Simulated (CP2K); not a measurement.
Band structure of MoS₂ (P1, 6 atoms in the cell).

```
CELL_PARAMETERS angstrom
      3.18543     0.00000     0.00000
     -1.59272     2.75866     0.00000
      0.00000     0.00000    13.17839
ATOMIC_POSITIONS crystal
  Mo 0.00326 0.00244 0.25072
  Mo 0.00293 0.99844 0.74778
  S  0.32478 0.66588 0.36722
  S  0.66227 0.34144 0.63465
  S  0.66420 0.32552 0.86650
  S  0.34257 0.66629 0.13313
```

Method: PBEsol, GPW, DZVP-MOLOPT-SR-GTH basis, GTH-PBE potentials (GTH_POTENTIALS) (CP2K).

Settings: CUTOFF = 500 Ry; REL_CUTOFF = 60 Ry; KPOINTS/SCHEME = MONKHORST-PACK 6 6 2; GAMMA_CENTERED = T; XC_FUNCTIONAL = PBE:PBESOL; Mo/BASIS_SET = DZVP-MOLOPT-SR-GTH; Mo/POTENTIAL = GTH-PBE-q14; S/BASIS_SET = DZVP-MOLOPT-SR-GTH; S/POTENTIAL = GTH-PBE-q6; METHOD = GPW; EPS_DEFAULT = 1e-10; EXTRAPOLATION = USE_GUESS; NGRIDS = 5; SCF_GUESS = ATOMIC.

The starting cell comes from a database of computed structures (which also holds hypothetical and non-ambient phases and stackings), without a prior relaxation at this level. Its atoms were displaced at random from the sites of space group no. 194. Values carry the incompleteness of an atom-centred basis. The potentials were made for another functional than the one used.

Problem. Predict the gap along the standard path and the places of the band edges.

Solution. The gap along the path is 0.95 eV, from Γ to K; the smallest direct gap on it is 1.59 eV.

Levels in eV from the top of the valence band on the SCF mesh, bands 23 to 27:
```csv
point,23,24,25,26,27
Γ,-2.19,-1.53,-0.79,0.00,2.03
M,-1.72,-1.64,-1.40,-1.15,1.58
K,-2.71,-2.69,-0.69,-0.65,0.95
A,-2.19,-2.18,-0.33,-0.19,2.03
L,-1.70,-1.65,-1.28,-1.20,1.58
H,-2.71,-2.68,-0.69,-0.64,0.95
```

Higher empty bands are left out: an atom-centred basis made for the valence describes them poorly.
